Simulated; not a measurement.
Starting structure for the (100) surface of rock-salt SnTe in its 1x1 cell (cut with top plane Sn + Te, bottom plane Sn + Te), outermost plane spacing 3.20 Å in the ideal cut.

```yaml
crystal:
  lattice:
    - [4.53255, 0.00000, 0.00000]
    - [0.00000, 4.53255, 0.00000]
    - [0.00000, 0.00000, 29.00000]
  atoms:
    - { symbol: Sn, position: [0.50000, 0.50000, 0.27897] }
    - { symbol: Te, position: [0.00000, 0.00000, 0.27897] }
    - { symbol: Sn, position: [0.00000, 0.00000, 0.38948] }
    - { symbol: Te, position: [0.50000, 0.50000, 0.38948] }
    - { symbol: Sn, position: [0.50000, 0.50000, 0.50000] }
    - { symbol: Te, position: [0.00000, 0.00000, 0.50000] }
    - { symbol: Sn, position: [0.00000, 0.00000, 0.61052] }
    - { symbol: Te, position: [0.50000, 0.50000, 0.61052] }
    - { symbol: Sn, position: [0.50000, 0.50000, 0.72103] }
    - { symbol: Te, position: [0.00000, 0.00000, 0.72103] }
```

These are PBE (plane waves to 420 eV, PAW) values and carry that method's errors.

Model: 10-atom slab, Sn5Te5, 12.8 Å thick at the start, 6x6x1 mesh, Fermi-Dirac 0.025 eV, dipole correction, all atoms relaxed; start symmetry kept, larger cells not searched; no spin, no spin-orbit, no U.

Question: Which atoms move most when this structure relaxes, how far, and what energy is gained?

Answer: the energy falls by 0.14 eV. Moves over a fifth of the largest (Å, atoms counted from 1):

| atom | Δx | Δy | Δz |
|---|---|---|---|
| Sn1 | 0.00 | 0.00 | 0.18 |
| Sn9 | 0.00 | 0.00 | -0.18 |
| Sn3 | 0.00 | 0.00 | -0.12 |
| Sn7 | 0.00 | 0.00 | 0.12 |

Path of the relaxation:

```json
[
 {"step": "1", "E − E_final (eV)": "0.143"},
 {"step": "2", "E − E_final (eV)": "0.003"},
 {"step": "3", "E − E_final (eV)": "0.000"},
 {"step": "4", "E − E_final (eV)": "0.000"}
]
```
